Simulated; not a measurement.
**CdF2, response to strain**

The reference is CdF2 in the fluorite structure (space group Fm-3m, No. 225; a = 5.481 Å).

Strains are applied to the cell and any free atomic positions relax.

The values are results of PBE, PAW, 420 eV (scalar-relativistic without spin-orbit coupling), not measurements.

```csv
isotropic strain (%),pressure (GPa)
-2.5,8.5
-2,6.5
-1.5,4.7
-1,3.0
-0.5,1.5
0,0.0
0.5,?
1.5,-3.7
2.5,-5.8
```

**Question.** Fit P = P₀ − Bδ + Cδ² with δ = (1 + ε)³ − 1 to the rows shown and predict the withheld row.

**Answer.** Least squares on the printed values gives P₀ = 0.0 GPa, B = 95.4 GPa, C = 271 GPa (largest residual 0.1 GPa); this predicts -1.4 GPa, and the run gives -1.3 GPa, in agreement.

Stability against distortions was not tested.
